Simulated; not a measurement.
The reference is YN in the rock salt structure (space group Fm-3m, No. 225; a = 4.896 Å).

The values are results of Kohn–Sham DFT with the r2SCAN functional, run with PAW and 500 eV plane waves, no spin-orbit coupling, not measurements.

Before the change:

| Property | Value |
|---|---|
| Gap character | indirect, Γ → X |
| Smallest direct gap | 0.98 eV |
| Lattice parameter a | 4.896 Å |

Perturbation: a hydrostatic pressure of 3 GPa.

### Question
How does this affect the gap character?

### Answer
The gap character remains indirect, Γ → X.

### Question
How does this affect the smallest direct gap?

### Answer
The smallest direct gap shrinks by 0.04 eV to 0.94 eV.

### Question
What does the calculation give for the mean deformation potential ΔEg/Δln V of the indirect gap (Γ → X) over this change?

### Answer
The mean deformation potential ΔEg/Δln V of the indirect gap amounts to +1.7 eV.

### Question
What does the calculation give for the lattice parameter a after the change?

### Answer
The lattice parameter a decreases by 0.028 Å, from 4.896 Å to 4.868 Å.

Load acts through the strain it causes; cell and atoms are relaxed under it. No phonon test of stability was made.
